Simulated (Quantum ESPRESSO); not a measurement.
Quantum ESPRESSO run on LiFe3O2F6 (P1, 12 atoms in the cell): self-consistent single point

Level of theory: PBEsol+U, GBRV 1.5 ultrasoft (PBESOL) pseudopotentials (plane waves; Quantum ESPRESSO).

This input was run:

```fortran
&CONTROL
 calculation = 'scf',
 prefix = 'scf',
 outdir = './work',
 pseudo_dir = './',
 verbosity = 'high',
 tprnfor = .true.,
 tstress = .true.,
/
&SYSTEM
 ibrav = 0,
 nat = 12,
 ntyp = 4,
 ecutwfc = 50,
 ecutrho = 400,
 occupations = 'smearing',
 smearing = 'fermi-dirac',
 degauss = 0.000734986,
 nspin = 2,
 starting_magnetization(2) = 0.250,
/
&ELECTRONS
 conv_thr = 1.0e-11,
 mixing_beta = 0.5,
/
ATOMIC_SPECIES
Li     6.9400  li_pbesol_v1.4.uspp.F.UPF
Fe    55.8450  fe_pbesol_v1.5.uspp.F.UPF
O     15.9990  o_pbesol_v1.2.uspp.F.UPF
F     18.9984  f_pbesol_v1.4.uspp.F.UPF
CELL_PARAMETERS {bohr}
   9.96594315     0.00000000     0.00000000
   2.06353557     9.91015465     0.00000000
   0.37663942     3.69632698    10.81143307
ATOMIC_POSITIONS {angstrom}
Li    6.29346940    5.14530346    0.03123756
Fe    4.46281662    2.82332207    0.69512143
Fe    2.05553691    4.24015068    4.99291703
Fe    4.68402798    4.04573194    3.57172269
O     3.81653525    3.40694127    5.28372380
O     5.66301056    5.31465940    4.77700030
F     0.81982226    1.58590206    0.87522367
F     0.99486108    2.84692718    4.02598311
F     3.96558431    2.46111621    2.54671894
F     2.69548342    3.79628943    0.33022559
F     5.31487838    4.42135467    1.67853231
F     2.94272990    4.92874079    3.33469486
K_POINTS {automatic}
3 3 3  0 0 0
HUBBARD {atomic}
U Fe-3d 5.3
```

Output (repeated stretches shortened):

```
     G-vector sticks info
     --------------------
     sticks:   dense  smooth     PW     G-vecs:    dense   smooth      PW
     Sum        3149    1573    439               144279    51037    7599

     bravais-lattice index     =            0
     lattice parameter (alat)  =       9.9659  a.u.
     unit-cell volume          =    1067.7808 (a.u.)^3
     number of atoms/cell      =           12
     number of atomic types    =            4
     number of electrons       =       105.00
     number of Kohn-Sham states=           64
     kinetic-energy cutoff     =      50.0000  Ry
     charge density cutoff     =     400.0000  Ry
     scf convergence threshold =      1.0E-11
     mixing beta               =       0.5000
     number of iterations used =            8  plain     mixing
     Exchange-correlation= SLA  PW   PSX  PSC
                           (   1   4  10   8   0   0   0)
     Hubbard projectors: atomic
     Hubbard parameters of DFT+U (Dudarev formulation) in eV:
     U(Fe-3d) =  5.3000

     crystal axes: (cart. coord. in units of alat)
               a(1) = (   1.000000   0.000000   0.000000 )
               a(2) = (   0.207059   0.994402   0.000000 )
               a(3) = (   0.037793   0.370896   1.084838 )

     reciprocal axes: (cart. coord. in units 2 pi/alat)
               b(1) = (  1.000000 -0.208224  0.036353 )
               b(2) = (  0.000000  1.005629 -0.343815 )
               b(3) = (  0.000000  0.000000  0.921797 )

     ./li_pbesol_v1.4.uspp.F.UPF
     Pseudo is Ultrasoft, Zval =  3.0
     Using radial grid of  751 points,  5 beta functions with:
     Q(r) pseudized with 10 coefficients,  rinner =    1.150   1.150   1.150

     ./fe_pbesol_v1.5.uspp.F.UPF
     Pseudo is Ultrasoft + core correction, Zval = 16.0
     Using radial grid of  861 points,  6 beta functions with:
     Q(r) pseudized with  8 coefficients,  rinner =    1.000   1.000   1.000
   [... lines left out ...]

     number of k points=    14  Fermi-Dirac smearing, width (Ry)=  0.0007
                       cart. coord. in units 2pi/alat
        k(    1) = (   0.0000000   0.0000000   0.0000000), wk =   0.0370370
        k(    2) = (   0.0000000   0.0000000   0.3072656), wk =   0.0740741
        k(    3) = (   0.0000000   0.3352098  -0.1146051), wk =   0.0740741
   [... 11 lines left out ...]

     Dense  grid:   144279 G-vectors     FFT dimensions: (  64,  72,  75)

     Smooth grid:    51037 G-vectors     FFT dimensions: (  45,  45,  54)

     Initial potential from superposition of free atoms

     starting charge     101.5492, renormalised to     105.0000

     HUBBARD ENERGY =    0.0000  (Ry)

     STARTING HUBBARD OCCUPATIONS:

     =================== HUBBARD OCCUPATIONS ===================
     ------------------------ ATOM    2 ------------------------
     Tr[ns(  2)] (up, down, total) =   5.00000  0.00000  5.00000
     Atomic magnetic moment for atom   2 =   5.00000
     SPIN  1
     eigenvalues:
       1.000  1.000  1.000  1.000  1.000
     SPIN  2
     eigenvalues:
       0.000  0.000  0.000  0.000  0.000
   [... 2 blocks of this kind left out ...]

     Number of occupied Hubbard levels =   15.0000

     Atomic wfc used for Hubbard projectors are NOT orthogonalized
     Self-consistent Calculation

     iteration #  1     ecut=    50.00 Ry     beta= 0.50
     Davidson diagonalization with overlap

---- Real-time Memory Report at c_bands before calling an iterative solver
           524 MiB given to the printing process from OS
           336 MiB allocation reported by mallinfo(arena+hblkhd)
------------------
     ethr =  1.00E-02,  avg # of iterations =  2.0

     =================== HUBBARD OCCUPATIONS ===================
     ------------------------ ATOM    2 ------------------------
     Tr[ns(  2)] (up, down, total) =   4.97278  0.37101  5.34378
     Atomic magnetic moment for atom   2 =   4.60177
     SPIN  1
     eigenvalues:
       0.992  0.993  0.994  0.996  0.997
     SPIN  2
     eigenvalues:
       0.034  0.041  0.046  0.114  0.135
   [... 2 blocks of this kind left out ...]

     Number of occupied Hubbard levels =   16.0238

     HUBBARD ENERGY =    0.2091  (Ry)

     total energy              =   -1119.58757539 Ry
     estimated scf accuracy    <       2.30870141 Ry

   [... lines left out ...]
     Atomic magnetic moment for atom   2 =   4.15570
     SPIN  1
     eigenvalues:
       0.999  0.999  1.000  1.000  1.000
     SPIN  2
     eigenvalues:
       0.066  0.079  0.096  0.239  0.362
   [... 2 blocks of this kind left out ...]

     Number of occupied Hubbard levels =   17.4853

     HUBBARD ENERGY =    0.3669  (Ry)

     Magnetic moment per site  (integrated on atomic sphere of radius R)
     atom   1 (R=0.160)  charge=  2.0985  magn=  0.0037
     atom   2 (R=0.153)  charge= 12.8381  magn=  3.9892
     atom   3 (R=0.153)  charge= 12.8310  magn=  4.0089
     atom   4 (R=0.153)  charge= 12.8276  magn=  4.0028
     atom   5 (R=0.154)  charge=  5.4017  magn=  0.3953
     atom   6 (R=0.154)  charge=  5.3980  magn=  0.3741
     atom   7 (R=0.153)  charge=  6.3997  magn=  0.1417
     atom   8 (R=0.153)  charge=  6.4021  magn=  0.1459
     atom   9 (R=0.153)  charge=  6.4024  magn=  0.1473
     atom  10 (R=0.153)  charge=  6.3992  magn=  0.1397
     atom  11 (R=0.153)  charge=  6.4055  magn=  0.1134
     atom  12 (R=0.153)  charge=  6.3955  magn=  0.1727
     End of self-consistent calculation

 ------ SPIN UP ------------

          k = 0.0000 0.0000 0.0000 (  6387 PWs)   bands (ev):

   -88.0850 -88.0829 -87.9836 -54.2831 -54.2685 -54.2399 -54.2254 -54.1298
   -54.0613 -54.0176 -53.9356 -53.9227 -39.2488 -19.0895 -18.8544 -18.7227
   -18.6406 -18.5990 -18.4820 -13.9853 -13.4209  -5.1968  -5.0019  -4.9626
    -4.8044  -4.7752  -4.6727  -4.6558  -4.3531  -4.3032  -4.2507  -4.1739
    -3.7884  -3.7016  -3.5862  -3.5103  -1.7739  -1.5515  -1.2371  -0.9829
    -0.6150  -0.5981  -0.3602  -0.1383  -0.1232   0.1755   0.3400   0.4697
     0.5985   0.8979   0.9491   0.9936   1.1059   1.6231   1.8619   2.0430
     2.1435   2.8703   3.0685   3.1968   8.0013  12.0304  12.6417  12.8788

     occupation numbers
     1.0000   1.0000   1.0000   1.0000   1.0000   1.0000   1.0000   1.0000
     1.0000   1.0000   1.0000   1.0000   1.0000   1.0000   1.0000   1.0000
     1.0000   1.0000   1.0000   1.0000   1.0000   1.0000   1.0000   1.0000
     1.0000   1.0000   1.0000   1.0000   1.0000   1.0000   1.0000   1.0000
     1.0000   1.0000   1.0000   1.0000   1.0000   1.0000   1.0000   1.0000
     1.0000   1.0000   1.0000   1.0000   1.0000   1.0000   1.0000   1.0000
     1.0000   1.0000   1.0000   1.0000   1.0000   1.0000   1.0000   1.0000
     1.0000   1.0000   1.0000   1.0000   0.0000   0.0000   0.0000   0.0000

          k = 0.0000 0.0000 0.3073 (  6374 PWs)   bands (ev):

   -88.0849 -88.0828 -87.9835 -54.2831 -54.2684 -54.2400 -54.2254 -54.1297
   -54.0604 -54.0178 -53.9356 -53.9238 -39.2488 -19.0397 -18.9103 -18.7090
   -18.6460 -18.6026 -18.4743 -14.0021 -13.4260  -5.0932  -4.9705  -4.8848
    -4.7144  -4.6924  -4.5888  -4.5610  -4.3826  -4.3382  -4.2999  -4.1567
    -3.9619  -3.9139  -3.7760  -3.5601  -1.8109  -1.4559  -1.0784  -0.9549
    -0.5715  -0.5030  -0.3281  -0.1439  -0.0282   0.2323   0.3030   0.4122
     0.6569   0.7582   0.8277   0.9784   1.1111   1.5863   1.8975   2.0010
     2.1518   2.6507   2.9873   3.1238   8.8501  10.7411  12.6216  13.6227

     occupation numbers
     1.0000   1.0000   1.0000   1.0000   1.0000   1.0000   1.0000   1.0000
   [... lines left out ...]
     the Fermi energy is     4.8901 ev
!    total energy              =   -1120.52967703 Ry
     total magnetization       =    15.00 Bohr mag/cell
     absolute magnetization    =    15.02 Bohr mag/cell
   [... lines left out ...]

     convergence has been achieved in  21 iterations

     Forces acting on atoms (cartesian axes, Ry/au):

     atom    1 type  1   force =    -0.00112404    0.00071816   -0.00039429
     atom    2 type  2   force =    -0.00043596    0.00014525    0.00153136
     atom    3 type  2   force =     0.00073795   -0.00072807   -0.00071122
     atom    4 type  2   force =    -0.00145069   -0.00183935    0.00061958
     atom    5 type  3   force =     0.00462698    0.00372705    0.00038858
     atom    6 type  3   force =    -0.00173962   -0.00194712    0.00078116
     atom    7 type  4   force =    -0.00236941    0.00014239   -0.00414720
     atom    8 type  4   force =     0.00043140    0.00351179    0.00279671
     atom    9 type  4   force =     0.00286445    0.00373838   -0.00304574
     atom   10 type  4   force =    -0.00125574   -0.00219305   -0.00075596
     atom   11 type  4   force =    -0.00199773   -0.00198222   -0.00182789
     atom   12 type  4   force =     0.00171241   -0.00329320    0.00476492

     Total force =     0.013570     Total SCF correction =     0.000003

          total   stress  (Ry/bohr**3)                   (kbar)     P=      -17.65
  -0.00012544   0.00000257  -0.00000323          -18.45        0.38       -0.48
   0.00000257  -0.00010473  -0.00000653            0.38      -15.41       -0.96
  -0.00000323  -0.00000653  -0.00012969           -0.48       -0.96      -19.08

   JOB DONE.
```

The run converged in 21 iterations.

The starting cell comes from a database of computed structures (which also holds hypothetical and non-ambient phases and stackings), without a prior relaxation at this level. The magnetic order is the one reached from the typed start; others were not searched systematically. With U or open f shells several self-consistent states can exist.

Cost on one core of a shared machine: roughly 6 min.
